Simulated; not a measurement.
Consider CdTe in the zinc blende structure (space group F-43m, No. 216; a = 6.6180 Å). Axes: x, y, z lie along the cube axes.

Calculations: unnamed code, PBE, PAW, cutoff 420 eV, no SOC.

For the base:

| Item | Result |
|---|---|
| Band gap | 0.59 eV |

Perturbation: compressive biaxial strain of 0.64 % in the plane normal to [110], as in epitaxy on a mismatched substrate; the out-of-plane cell vector and the atoms relax.

Question: Predict the new band gap.

Answer: The band gap is nearly the same (0.59 eV against 0.58 eV).

Question: What happens to the energy relative to the base?

Answer: The energy rises by 0.6 meV/atom.

Question: What does the calculation give for the out-of-plane strain after the change?

Answer: The out-of-plane strain amounts to +0.56 %.

Spin-orbit coupling, missing from the scalar runs, can matter with Te. Stability against distortions was not tested.
